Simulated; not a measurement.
Output of an unnamed-code run (abridged):

```
WARN dft: RAYON_NUM_THREADS=1 ignored (pool sized by the plan → 1); use --threads N
Pseudopotentials: kind: paw
Pseudopotential: Ag, paw, valence charge 19
Pseudopotential: S, paw, valence charge 6
Crystal: 3 atoms, lattice volume = 60.066 Å³
Basis set: ecut = 420 eV, 1211 PW (Γ), exchange–correlation on 60×60×60 points (8 copies of the dense FFT grid, shifted against one another)
Bands: 27, of which v1, the nominal top of the filled ones, is band 22 counted from 1 (21 counted from 0)
Symmetry: 8 space group operations
Space group: I4mm (ITA 107), of the structure as read, at distance tolerance 3.9e-5 Å
k-points: 75 of 729 (time reversal used)
PAW frozen core: Ag, regenerated for the run's functional, and the local potential with it
PAW frozen core: S, regenerated for the run's functional, and the local potential with it
Initial density: superposition of atomic densities (neutral atoms: chi_scale 0, normalization atom), corrected by the library's trained network
Initial wavefunctions: pseudopotential atomic-orbital guess
Eigensolver: davidson
Functional: x = pbesol(κ = 0.804, μ = 0.12345679012345678), c = pbesol(β = 0.046)
SCF iter   1: F=—  HF=-15929.278201 eV  |F-HF|=—  |Δ(HF+E_count)|=         —  Δρ=8.58e-3  dr2=5.52e-2  ethr=1.77e-3  ⟨swp⟩=5.0  Hψ=7602  notcnv=0
all-band conjugate gradients solve this SCF's bands
preconditioner: auto → Kerker (q_TF=auto, 2.590 Å⁻¹)
SCF iter   2: F=—  HF=-15929.265099 eV  |F-HF|=—  |Δ(HF+E_count)|=   1.31e-2  Δρ=3.47e-3  dr2=1.17e-2  ethr=1.26e-4  ⟨swp⟩=2.0  Hψ=3644  notcnv=0
SCF iter   3: F=—  HF=-15929.261946 eV  |F-HF|=—  |Δ(HF+E_count)|=   3.15e-3  Δρ=8.79e-4  dr2=7.77e-4  ethr=2.66e-5  ⟨swp⟩=2.0  Hψ=2900  notcnv=0
SCF iter   4: F=—  HF=-15929.261796 eV  |F-HF|=—  |Δ(HF+E_count)|=   1.50e-4  Δρ=3.50e-4  dr2=1.28e-4  ethr=1.77e-6  ⟨swp⟩=1.9  Hψ=2730  notcnv=0
SCF iter   5: F=—  HF=-15929.261825 eV  |F-HF|=—  |Δ(HF+E_count)|=   2.90e-5  Δρ=1.29e-4  dr2=1.83e-5  ethr=2.91e-7  ⟨swp⟩=1.9  Hψ=2277  notcnv=0
SCF iter   6: F=—  HF=-15929.261843 eV  |F-HF|=—  |Δ(HF+E_count)|=   1.86e-5  Δρ=3.71e-5  dr2=9.25e-7  ethr=4.17e-8  ⟨swp⟩=2.0  Hψ=2917  notcnv=0
SCF iter   7: F=-15929.261844 eV  HF=-15929.261844 eV  |F-HF|=1.92e-8  |Δ(HF+E_count)|=   1.15e-6  Δρ=8.80e-6  dr2=3.27e-8  ethr=2.27e-10  ⟨swp⟩=3.2  Hψ=7843  notcnv=0
SCF 1 converged in 7 iterations: F = -15929.261844 eV  dr2 = 3.27e-8
SCF converged after 7 iterations
Free energy (F): -15929.261844 eV
Harris-Foulkes:  -15929.261844 eV  (|F-HF|=1.92e-8)
Internal energy: -15929.252677 eV  (E = F + TS)
E sigma→0 (E₀):  -15929.257261 eV
Entropy (-TS):   -0.009167 eV (-3.056 meV/atom)
Fermi energy:    11.304712 eV
--- Per-component energies (eV) ---
  E_band       = -645.354845
  E_kinetic    = 1159.973861
  E_local      = -5804.322290  (includes V_loc(G=0)·N_el)
  E_nonlocal   = 198.175409
  E_hartree    = 2592.872680
  E_xc         = -460.366822
  E_vxc        = -551.971284  (∫ρ·V_xc dr)
  E_paw        = -8256.968765  (= ΣΔE_a)
  E_vpaw       = -832.947626  (= ΣTr[D̂ρ^β])
  E_aug_tail   = 0.000586  (compensation charges beyond the density's cutoff)
  E_ewald      = -5359.324764
  E_core_change = 0.707427  (= ΣΔE_core)
  E_smearing   = -0.009167  (= −TS)
  E_closure    = -0.000000  (closes the sum)
  Σ components = -15929.261844   (vs F -15929.261844, Δ=0.00e0)
--- Forces (eV/Å), atoms counted from 1 ---
  atom   1  Ag     0.00000000    -0.00000000    -0.01419423
  atom   2  Ag    -0.00000000     0.00000000    -0.01419423
  atom   3  S      0.00000000     0.00000000     0.02838762
  max |Σ_I F_I| component: 8.34e-7 eV/Å
--- Stress (GPa, compression-positive) ---
       -4.255453       0.000000       0.000000
        0.000000      -4.255453       0.000000
        0.000000       0.000000      -4.310718
  P = ⅓ Tr σ = -4.2739 GPa (-42.739 kbar)
  The stress holds the Pulay correction. Without it, at fixed plane waves, as pw.x and ABINIT print it: P = -4.3048 GPa
--- Band table (eV; the first three rows and the last of 75) ---
  k-point 0: bands = ["-79.8774", "-79.8717", "-43.4229", "-43.4229", "-43.4221", "-43.3922", "-43.3922", "-43.3919", "-2.0834", "5.5494", "5.5519", "5.5519", "6.5011", "6.5058", "8.1206", "8.1218", "8.1218", "8.6847", "8.6851", "9.8899", "11.2103", [...]
  k-point 1: bands = ["-79.8773", "-79.8719", "-43.4220", "-43.4220", "-43.4212", "-43.3932", "-43.3932", "-43.3928", "-2.0400", "5.5309", "5.5943", "5.5953", "6.5550", "6.5594", "8.0504", "8.0776", "8.0778", "8.5907", "8.5913", "9.7679", "11.1201", [...]
  k-point 2: bands = ["-79.8768", "-79.8724", "-43.4196", "-43.4194", "-43.4186", "-43.3959", "-43.3958", "-43.3955", "-1.9278", "5.5198", "5.7156", "5.7159", "6.7132", "6.7168", "7.8719", "7.9462", "7.9466", "8.3398", "8.3406", "9.3119", "10.9541", [...]
  k-point 74: bands = ["-79.8754", "-79.8737", "-43.4285", "-43.4251", "-43.4251", "-43.3905", "-43.3904", "-43.3865", "-1.5786", "5.1629", "6.4807", "6.5498", "6.7806", "6.9343", "7.2523", "7.6402", "7.6511", "8.1694", "8.4157", "8.6588", "9.1693", [...]
```

The structure:

```
CELL_PARAMETERS angstrom
      0.00000     3.10837     3.10837
      3.10837     0.00000     3.10837
      3.10837     3.10837     0.00000
ATOMIC_POSITIONS crystal
  Ag 0.75000 0.75000 0.75000
  Ag 0.25000 0.25000 0.25000
  S  0.00804 0.00804 0.99196
```

**Question.** Write an input that gives this output.

**Answer.** Other spellings and defaults could give the same log, and not every line can be read from it. The input that was run (DFT, PBEsol, plane waves, default PAW files made with PBE):

Unnamed-code input:
```yaml
crystal:
  lattice:
    - [0.00000000, 3.10837000, 3.10837000]
    - [3.10837000, 0.00000000, 3.10837000]
    - [3.10837000, 3.10837000, 0.00000000]
  atoms:
    - { symbol: Ag, position: [0.75000000, 0.75000000, 0.75000000] }
    - { symbol: Ag, position: [0.25000000, 0.25000000, 0.25000000] }
    - { symbol: S, position: [0.00804300, 0.00804300, -0.00804300] }
basis:
  ecutwfc: 420.0 eV
kpoints:
  mp_grid: { grid: [9, 9, 9] }
hamiltonian:
  xc: pbesol
  pseudopotentials: { kind: paw }
scf:
  occupations: { method: fermi_dirac, width: 0.1 eV }
output:
  forces: true
  eigenvalues: true
  stress: true
```

The starting cell comes from a database of computed structures (which also holds hypothetical and non-ambient phases and stackings), without a prior relaxation at this level. Its lattice was rescaled by up to half a per cent. One atom was moved a little off its site on purpose. With a pressure of about -4 GPa the cell is away from its equilibrium volume at this level. The unnamed code's pressure includes its estimate of the finite-basis (Pulay) stress. The run gives no clean gap (levels at the Fermi energy touch, overlap or are partly filled at this smearing), which alone does not show that the compound is a metal.

The unnamed code is a quantum-chemistry and plane-wave program.
